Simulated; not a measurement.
# Point defect V_W in monolayer 1H WSe2

All values below come from PBE, PAW (plane waves to 420 eV). The supercell holds 48 host sites (4×4×1 repeats of a cell of 3 atoms), with a 3×3×1 Γ-centred k-point sampling for the final energies. Site at the start: the W site. A cell of this size leaves errors of a few tenths of an eV.  Spin–orbit coupling is left out, which matters for these heavy elements. Each state is the lowest found from its start.

Formation energies E_f are those of the neutral cell. Chemical conditions: Se-rich (Δμ(W) = -1.68 eV; only phases computed here count, gases as isolated molecules at 0 K); W-rich (Δμ(W) = 0.00 eV; only phases computed here count, gases as isolated molecules at 0 K). Reference phases: W: bcc W.

| charge | moment (μB) | point group | largest move off a lattice site (Å) | E_f, Se-rich (eV) | E_f, W-rich (eV) | above the lowest spin state (eV) |
|---|---|---|---|---|---|---|
| 0 | not spin-polarised | C1 | 0.33 | 3.57 | 5.25 | 0.00 |
| 0 | 2.0 | – | 0.28 | 3.64 | 5.32 | 0.07 |

Point groups are those of the whole cell at tolerances of 0.03 and 0.1 Å ("near" where only the looser one holds); none is given for unsettled states. The geometry of the 2.0 μB state is unsettled, so the order of the two spin states, only 0.07 eV apart, stays open.

All states together cost roughly 15 core-hours.
